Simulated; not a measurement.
The (110) surface of IrAl in its 1x1 cell (cut with top plane Al + Ir, bottom plane Al + Ir), outermost plane spacing 2.13 Å in the ideal cut

Computed with PBE (plane waves to 420 eV, PAW).

Set-up: 24 atoms, Al12Ir12, 23.5 Å thick at the start; mesh 12x9x1; 0.1 eV smearing; dipole correction on; all atoms relaxed; symmetry of the start imposed; no spin, no spin-orbit, no U.

The surface energy (mean of both faces) is 1.72 J/m². The surface energy before relaxation is 1.95 J/m², the work function of the top face is 5.01 eV and the energy released by relaxation is 0.36 eV. The cost comes out as around 17 core-minutes (rough).
